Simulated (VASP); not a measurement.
InP: energy against volume

InP (zinc blende, F-43m, 26.410 Å³/atom and stress up to 0.07 GPa in the relaxed cell, cube axes along x, y and z) under an equal strain ε along all three axes. PBE in VASP (plane waves, PAW), 480 eV, 10×10×10 Γ-centred mesh, Gaussian smearing 0.05 eV; ions are relaxed, or left where forces stay under 0.02 eV/Å, within the symmetry of each cell.

Here V stands for volume and E for E less E0.

```
volume (Å³/atom)  E less E0 (meV/atom)  pressure (GPa)
----------------  --------------------  --------------
24.857                           20.09            4.25
25.239                           11.29            3.09
25.625                            5.10            2.01
26.015                            1.38            1.01
26.410                            0.00            0.07
26.808                            0.84           -0.79
27.210                            3.77           -1.59
27.616                            8.69           -2.33
28.026                           15.48           -3.01
28.859                               ?               ?
```

**Question.** Fit E against V with the third-order Birch-Murnaghan form, a cubic in V^(-2/3), and predict the withheld value at V = 28.859.

**Answer.** With u = V^(-2/3) - 0.1128, the rows have u = 0.0046089, 0.0034212, 0.0022511, 0.0010984, -0.0000402, -0.0011590, -0.0022613, -0.0033474, -0.0044175. Least squares gives E = 0.009 + 289.3·u + 870153·u² + 2686678·u³. Residuals (row less fit): 0.001, -0.001, 0.000, 0.000, 0.001, 0.002, -0.003, 0.000, 0.000; standard error 0.002 (degrees of freedom: 5). Its minimum lies at u = -0.0001664, so V0 = (0.1126336)^(-3/2) = 26.45. There d²E/du² = 1738000, so B0 = (4/9) × 26.45^(-7/3) × 1738000 × 0.160218 = 59.3 GPa (the last factor turns the table's units into GPa). At the withheld row, u = -0.0065132, so E = 0.009 + 289.3 × (-0.0065132) + 870153 × (-0.0065132)² + 2686678 × (-0.0065132)³ = 34.296 meV/atom. The calculation gives 34.18 meV/atom, 0.116 meV/atom below the prediction (0.3 % of the calculated value). The row lies outside the fitted rows, so this is an extrapolation. The scatter of the fitted rows lies at the last printed digit.

This level leaves no gap over 0.05 eV at strain 3.00 %. Other structures, which can take over under pressure, weren't tried. The same form fitted to the pressure column gives B0' = 4.7. Rows are the converged runs of the series near zero and its far end; series whose fitted rows scatter by over a few per cent of the range, as at a crossing or softening among them, aren't shown in this form.
